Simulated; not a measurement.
# Cl on the 1x1 (001) surface of C54 TiSi2 (cut with top plane 2 Si + Ti), one in a 1x1 cell, started at the site 'hollow Si-Si-Ti'

Host crystal: C54 TiSi2, a metal or without a clear band gap (PBE).

All values below come from r2SCAN, at the PBE geometry (plane waves to 500 eV, PAW).

Slab: 13 atoms, 6.4 Å thick at the start under the adsorbate (thin: gaps and levels are the slab's own); k 8x8x1, smearing 0.1 eV, dipole-corrected; single point; no symmetry held, on the structure that PBE left; no spin, no spin-orbit, no U, no dispersion correction. At the end it is bonded to Ti. In PBE it is, or lies within 0.03 eV of, the lowest of the starts that converged; the order may differ at this level.

- adsorption energy against ½ Cl2(g) at the same level: -2.83 eV
- work function of the top face: 5.90 eV
- change of the work function: 2.21 eV
- change of the step from the bottom to the top vacuum level, against the clean slab: 2.23 eV
- height of the binding atom over the mean of the host atoms within 0.3 Å of the top one: 238.8 pm
- nearest host atoms of the binding atom: Ti at 2.24 Å, Si at 3.60 Å, Si at 3.61 Å
- caution: the clean host was not checked against rearrangement in a larger or rattled cell
- note: in the relaxation the adsorbate left its starting site by 1.7 Å
- cost: very roughly 110 core-seconds

A negative adsorption energy means that the adsorbate is more stable on the surface than in its reference.
